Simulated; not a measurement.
Seebeck coefficient (μV/K, mean over directions) of n-type RbBr (Fm-3m) against carrier density, the program with PBEsol, rigid bands. Computed gap 4.23 eV; densities at which minority carriers matter at this gap, or further valleys turn the trend, are left out. Conductivity mass 0.37 mₑ (harmonic mean over directions), N_c = 5.8e18 cm⁻³ at 300 K.

```csv
electron density,300 K,500 K
1e16 cm⁻³,-761,[?]
1e17 cm⁻³,[?],-629
1e18 cm⁻³,-365,-431
3e18 cm⁻³,[?],-338
1e19 cm⁻³,-178,-239
3e19 cm⁻³,-106,-156
1e20 cm⁻³,-52,-84
3e20 cm⁻³,-26,-44
1e21 cm⁻³,-13,-22
```

**Question.** Some entries are withheld; supply them.

**Answer.** 
- 1e16 cm⁻³, 500 K: -828
- 1e17 cm⁻³, 300 K: -562
- 3e18 cm⁻³, 300 K: -273

Rigid bands with a gap fixed in temperature, one relaxation time for all states, no polarons or phonon drag, and whether or not such doping can be reached. Spin-orbit coupling is left out.

Formula and space group known from diffraction (Crystallography Open Database), not checked to be the room-temperature form: RbBr (Fm-3m).
